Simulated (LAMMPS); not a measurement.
Melts of Al (fcc) cooled to 300 K at several rates.

Method: classical MD, pair style eam, file Al_jnp.eam; code LAMMPS.

```tsv
cooling rate (K/s)	energy above the crystal	state	density	coordination number	rough cost
3e+12	0.015 eV/atom	crystallised	2.76 g/cm³ (one sample)	12.0 (counted to 3.42 Å)	8 core-minutes
1e+13	0.012 eV/atom	crystallised	2.77 g/cm³ (one sample)	12.1 (counted to 3.42 Å)	11 core-minutes
1e+14	0.061 eV/atom	glass	2.71 g/cm³ (one sample)	13.0 (counted to 3.70 Å)	120 core-seconds
```

Costs are rough and include melting and analysis. The runs at 3e+12 and 1e+13 K/s used different shared processors, so their costs can't be compared: on one machine, slower cooling takes more steps and costs more.

Caution (rows 3e+12; 1e+13): the cell keeps the atom count and shape of the starting crystal, which eases freezing.
